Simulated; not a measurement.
System: B vacancy in BN (P6_3mc) (charge state -3). The step: one B atom jumps into the vacancy from a nearby B site; the atom moves 2.46 Å along (0.00, -0.96, 0.00) of the unit cell; the moving atom starts with neighbours N at 1.46, N at 1.59, 2 N at 1.61 Å and ends with N at 1.46, N at 1.59, 2 N at 1.61 Å. A PBE band (plane-wave PAW, the Γ point alone, 128 host sites, 83 SCF runs with any check of the saddle's order, static, no finite-size correction) gives a forward barrier of 3.27 eV. The program found a first-order saddle point. The host's phase is taken as given; its stability against other phases was not computed. The charge state is imposed; whether it is stable for some Fermi level was not computed. Forms of the defect that were not tried may lie lower.

Single points at the band's start and saddle point can refine it. Rough cost of one point, in units of the band's mean SCF on the same machine:

```
Level                                                     Cost of one point
--------------------------------------------------------  -----------------
PBE, a 2×2×2 k-point mesh shifted by half a step along c            about 6
r2SCAN at 500 eV, the Γ point alone                                 about 3
HSE06, Γ point alone                                               about 20
```

Question: Which of these move the barrier by more than 0.1 eV, and how far does each move it?

Answer: PBE, a 2×2×2 k-point mesh shifted by half a step along c: -0.03 eV; r2SCAN at 500 eV, the Γ point alone: +0.20 eV; HSE06, Γ point alone: +0.25 eV. Each functional is compared with PBE at the same k-points.

The program is a quantum-chemistry and plane-wave code.
